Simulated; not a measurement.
# PbZrO3/SrHfO3 cubic perovskite (001) superlattice Hf4Pb5Sr3Zr4O24 on SrHfO3, with like interfaces (PbZrO3 and SrHfO3 held in this type, which need not be the stable form; untilted and non-polar, as the cell's symmetry holds it, where a distortion can lie lower)

A (001) superlattice of 4 unit cells of PbZrO3 and 4 of SrHfO3 (both in the cubic perovskite type), in-plane lattice that of SrHfO3; the first cation plane of SrHfO3 is replaced by that of PbZrO3, so both interfaces are alike; the cell holds Pb5O24Zr4Hf4Sr3 (PbZrO3 and SrHfO3 held in this type, which need not be the stable form; untilted and non-polar, as the cell's symmetry holds it, where a distortion can lie lower). Offsets are the edge of SrHfO3 less that of PbZrO3.

Methods: PBE (plane waves to 420 eV, PAW); HSE06 (plane waves to 420 eV, PAW). Geometries and values that name no level are of the first. Spin–orbit coupling is left out; with elements this heavy it can move edges by tenths of an eV. Its k-point mesh 6×6×1, Fermi–Dirac width 0.01 eV. HSE06 ran on meshes of its own (5×5×5); its edges and gaps are taken over the mesh and over extra points off it, mostly where PBE has its edges.

```
Property                                                                                  Result
-------------------------------------------------------------------------  ---------------------
period                                                                                   33.47 Å
in-plane lattice vector                                                                  4.150 Å
strain of bulk PbZrO3 held on this lattice, in plane and along the normal  -0.86 %, then +0.53 %
PBE gap of the superlattice over the mesh and listed points off it                       2.29 eV
valence offset, SrHfO3 less PbZrO3 (PBE)                                                +0.19 eV
valence offset, SrHfO3 less PbZrO3 (HSE06 edges on the PBE line-up)                     -0.01 eV
```

```
CELL_PARAMETERS angstrom
      4.15038     0.00000     0.00000
      0.00000     4.15038     0.00000
      0.00000     0.00000    33.46836
ATOMIC_POSITIONS crystal
  Pb 0.00000 0.00000 0.00107
  O  0.50000 0.50000 0.00112
  Zr 0.50000 0.50000 0.06401
  O  0.50000 0.00000 0.06400
  O  0.00000 0.50000 0.06400
  Pb 0.00000 0.00000 0.12688
  O  0.50000 0.50000 0.12688
  Zr 0.50000 0.50000 0.18977
  O  0.50000 0.00000 0.18977
  O  0.00000 0.50000 0.18977
  Pb 0.00000 0.00000 0.25266
  O  0.50000 0.50000 0.25266
  Zr 0.50000 0.50000 0.31555
  O  0.50000 0.00000 0.31555
  O  0.00000 0.50000 0.31555
  Pb 0.00000 0.00000 0.37844
  O  0.50000 0.50000 0.37843
  Zr 0.50000 0.50000 0.44130
  O  0.50000 0.00000 0.44132
  O  0.00000 0.50000 0.44132
  Pb 0.00000 0.00000 0.50424
  O  0.50000 0.50000 0.50419
  Hf 0.50000 0.50000 0.56668
  O  0.50000 0.00000 0.56793
  O  0.00000 0.50000 0.56793
  Sr 0.00000 0.00000 0.62869
  O  0.50000 0.50000 0.62861
  Hf 0.50000 0.50000 0.69064
  O  0.50000 0.00000 0.69066
  O  0.00000 0.50000 0.69066
  Sr 0.00000 0.00000 0.75266
  O  0.50000 0.50000 0.75266
  Hf 0.50000 0.50000 0.81467
  O  0.50000 0.00000 0.81465
  O  0.00000 0.50000 0.81465
  Sr 0.00000 0.00000 0.87662
  O  0.50000 0.50000 0.87670
  Hf 0.50000 0.50000 0.93863
  O  0.50000 0.00000 0.93739
  O  0.00000 0.50000 0.93739
```
